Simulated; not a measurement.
ZrSiO4: pressure 75 GPa

The parent structure is ZrSiO4 (space group I4_1/amd, No. 141; a = 6.6776 Å, c = 6.0239 Å).

The change: cell and atoms relaxed at a pressure of 75 GPa.

All numbers come from PBE (PAW, no spin-orbit coupling), earlier PAW set. Γ-centred 6×6×6 mesh, Fermi–Dirac width 0.05 eV.

- Volume per atom: 8.96 Å³ (base 11.19 Å³)
- Density: 5.66 g/cm³ (base 4.53 g/cm³)
- Lattice parameter a: 6.164 Å (base 6.678 Å)
- c/a ratio: 0.919 (base 0.902)
- Enthalpy H = E + PV relative to the base's energy: +4.62 eV/atom
- Band gap: 5.81 eV (an upper bound: an edge found on the path is not a true extremum; both cells) (base 4.61 eV)

Cost of the whole job for the changed cell (relaxation, final SCF and bands): about 90 core-seconds (a rough figure).

Load acts through the strain it causes; cell and atoms are relaxed under it. Stability against distortions was not tested. Competing high-pressure phases were not computed.
